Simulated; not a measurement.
Reference: GaN (P6_3mc), PBE with spin-orbit coupling, rigid bands (plane waves, PAW); axes and stresses refer to this cell.

```
GaN
1.0
    3.18259     0.00000     0.00000
   -1.59130     2.75620     0.00000
    0.00000     0.00000     5.18543
Ga N
2 2
Cartesian
  0.00000   1.83747  -0.00419
  1.59130   0.91873   2.58852
  0.00000   1.83747   1.94873
  1.59130   0.91873   4.54144
```

- hole mass along x = 1.46 mₑ
- hole conductivity mass = 1.56 mₑ
- band gap = 1.93 eV

**Question.** Change: hydrostatic pressure of -12 GPa (compression positive). What happens to hole mass along x, hole conductivity mass, band gap?

**Answer.** hole mass along x increases to 1.59 mₑ; hole conductivity mass goes up to 1.66 mₑ; band gap shrinks to 1.43 eV.

**Question.** Change: hydrostatic pressure of -4 GPa (compression positive). What happens to hole mass along x, hole conductivity mass, band gap?

**Answer.** hole mass along x moves little, to 1.50 mₑ; hole conductivity mass moves little, to 1.59 mₑ; band gap falls to 1.78 eV.

**Question.** Change: hydrostatic pressure of -8 GPa (compression positive). What happens to hole mass along x, hole conductivity mass, band gap?

**Answer.** hole mass along x increases to 1.54 mₑ; hole conductivity mass rises to 1.62 mₑ; band gap drops to 1.62 eV.

**Question.** Change: hydrostatic pressure of 4 GPa (compression positive). What happens to hole mass along x, hole conductivity mass, band gap?

**Answer.** hole mass along x moves little, to 1.43 mₑ; hole conductivity mass moves little, to 1.54 mₑ; band gap increases to 2.06 eV.

**Question.** Change: uniaxial stress along c of -4 GPa (compression positive). What happens to hole mass along x, hole conductivity mass, band gap?

**Answer.** hole mass along x decreases to 1.24 mₑ; hole conductivity mass shrinks to 1.43 mₑ; band gap decreases to 1.83 eV.

**Question.** Change: uniaxial stress along c of 4 GPa (compression positive). What happens to hole mass along x, hole conductivity mass, band gap?

**Answer.** hole mass along x rises to 1.77 mₑ; hole conductivity mass shrinks to 1.27 mₑ; band gap moves little, to 1.98 eV.

Masses are for dilute carriers at 300 K, harmonic means over directions unless an axis is named. Cells and atoms were relaxed with PBEsol, and stresses and pressures are the targets of that relaxation; PBE itself finds the reference cell under about 6 GPa of compression.  The structure type is held under load, also where the real crystal would transform.
